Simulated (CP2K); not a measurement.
**A short convergence ladder for P (Cm, 4 atoms in the cell)**

```
CELL_PARAMETERS angstrom
      5.46767     0.00000     0.00000
     -4.47576     3.14053     0.00000
      0.00000     0.00000     4.35810
ATOMIC_POSITIONS crystal
  P  0.10170 0.89830 0.93087
  P  0.39830 0.60170 0.41940
  P  0.60170 0.39830 0.58060
  P  0.89830 0.10170 0.08060
```

Base method: CP2K 2026.2 with PBE, GPW, DZVP-MOLOPT-SR-GTH basis, GTH-PBE potentials (GTH_POTENTIALS).

Base settings: CUTOFF = 400 Ry; REL_CUTOFF = 50 Ry; SMEAR/METHOD = FERMI_DIRAC; ELECTRONIC_TEMPERATURE = 580.23 K; KPOINTS/SCHEME = MONKHORST-PACK 4 4 3; GAMMA_CENTERED = T; XC_FUNCTIONAL = PBE; P/BASIS_SET = DZVP-MOLOPT-SR-GTH-q5; P/POTENTIAL = GTH-PBE-q5; METHOD = GPW.

**The width of Fermi-Dirac smearing**

The mesh stays at the base's, so the ladder's end is converged at best in this setting alone.

Only quantities that move along the ladder and can be compared are tabulated.

```tsv
ELECTRONIC_TEMPERATURE	free energy less the last step's (meV/atom)	pressure (GPa)	largest difference of a force vector from the last step's (eV/Å)
11604.5 K	-503.39	6.28	0.591
5802.26 K	-76.60	3.59	0.181
2320.9 K	-5.40	3.46	0.068
1160.45 K	-0.87	3.50	0.038
232.09 K	0.00	3.47	0.000
```

Widest ELECTRONIC_TEMPERATURE that holds the free energy within 5 meV/atom of the last step, with all finer ones: 1160.45 K; the step before is off by 5.4 meV/atom.

Widest ELECTRONIC_TEMPERATURE that holds the forces within 0.02 eV/Å: not settled: the last two steps still differ by 0.038 eV/Å, over half the tolerance, so the ladder does not show it.

Widest ELECTRONIC_TEMPERATURE that holds the pressure within 1 GPa of the last step, with all finer ones: 5802.26 K; the step before is off by 2.8 GPa.

On the base run: the starting cell has typed, rounded lattice constants, without a prior relaxation at this level. Its lattice was rescaled by up to half a per cent. One atom was moved a little off its site on purpose. Values carry the incompleteness of an atom-centred basis. In the base run, with a pressure of about 3 GPa the cell is away from its equilibrium volume at this level.
